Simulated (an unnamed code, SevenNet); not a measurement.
## How well does each level of theory give the formation enthalpy of rock-salt TaC?

Reference value: -0.747 eV/atom (measured, 298 K, copied from a table, unchecked, not corrected to a static lattice; as tabulated in Wang et al. (2021), doi:10.1038/s41598-021-94550-5).

| level (code) | value (eV/atom) |
|---|---|
| SevenNet-l3i5 | -0.563 |
| LDA (unnamed code) | -0.689 |
| PBE (unnamed code) | [?] |
| PBEsol (unnamed code) | [?] |
| revPBE (unnamed code) | -0.565 |
| RPBE (unnamed code) | -0.555 |
| PBE-D3(BJ) (unnamed code) | -0.652 |
| PBE-D4 (unnamed code) | -0.653 |
| PBEsol-D3(BJ) (unnamed code) | [?] |
| rVV10 (unnamed code) | [?] |
| HSE06 (unnamed code) | -0.720 |
| PBE0 (unnamed code) | -0.724 |

Fill in the missing entries.


- PBE (unnamed code), value (eV/atom): -0.596
- PBEsol (unnamed code), value (eV/atom): -0.677
- PBEsol-D3(BJ) (unnamed code), value (eV/atom): -0.713
- rVV10 (unnamed code), value (eV/atom): -0.516

Differences against the reference: SevenNet-l3i5 +0.184 eV/atom, LDA +0.058 eV/atom, PBE +0.151 eV/atom, PBEsol +0.070 eV/atom, revPBE +0.182 eV/atom, RPBE +0.192 eV/atom, PBE-D3(BJ) +0.095 eV/atom, PBE-D4 +0.094 eV/atom, PBEsol-D3(BJ) +0.034 eV/atom, rVV10 +0.231 eV/atom, HSE06 +0.027 eV/atom, PBE0 +0.023 eV/atom.

Once the reference is moved by up to 0.030 eV/atom (a margin picked here for doubts on the reference and the settings, and for temperature and zero-point motion) and values within 0.010 eV/atom count as equal, the nearest can be PBE0 (+0.023 eV/atom), HSE06 (+0.027 eV/atom) or PBEsol-D3(BJ) (+0.034 eV/atom). Farthest off among them: rVV10 (+0.231 eV/atom).

The reference isn't brought to a static lattice, while the calculations are for one, so the differences are not the levels' errors alone.  Density-functional levels without +SOC have no spin–orbit coupling, which shifts binding energies of heavy elements. Each level is taken at its own relaxed cell. Cutoffs and k meshes differ between the levels. The unnamed code's density-functional and Hartree–Fock values are scalar-relativistic unless marked +SOC, with PAW data made under PBE.

Machine-learned potentials (SevenNet-l3i5) are trained on DFT data: a solid inside that data is no test of them.

Differences are worked out from the printed values.
